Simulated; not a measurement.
SrCoO3, pressure series

The parent structure is SrCoO3 in the cubic perovskite structure (space group Pm-3m, No. 221; a = 3.769 Å; ferromagnetic).

Cell and atoms are relaxed at each pressure.

The values are results of plane-wave PAW DFT at the PBEsol level (unnamed code 420 eV), no spin-orbit coupling, not measurements.

Notes on the quantities. enthalpy: H = E + PV relative to the base's energy.

```tsv
change	enthalpy	volume per atom	largest site moment
base	–	10.71 Å³	1.69 μB
pressure −2 GPa	-0.13 eV/atom	10.84 Å³	1.70 μB
pressure −1 GPa	-0.07 eV/atom	10.77 Å³	1.69 μB
pressure 0.3 GPa	+0.02 eV/atom	10.69 Å³	1.68 μB
pressure 0.7 GPa	+0.05 eV/atom	10.67 Å³	1.68 μB
pressure 1.5 GPa	+0.10 eV/atom	10.62 Å³	1.67 μB
pressure 3 GPa	+0.20 eV/atom	10.53 Å³	1.66 μB
pressure 5 GPa	+0.33 eV/atom	10.43 Å³	1.65 μB
pressure 7.5 GPa	+0.49 eV/atom	10.30 Å³	1.64 μB
pressure 10 GPa	+0.65 eV/atom	10.18 Å³	1.62 μB
```

Load acts through the strain it causes; cell and atoms are relaxed under it. Whether these cells are dynamically stable was not tested. No other phases were tried under pressure. No Hubbard U is applied and the magnetic state is the run's own (SrCoO3 ferromagnetic); small cells can't hold the antiferromagnetic order that many such compounds have, so gaps and moments can be off. Many cubic perovskites are stable only at high temperature; tilts and polar distortions were not tested.
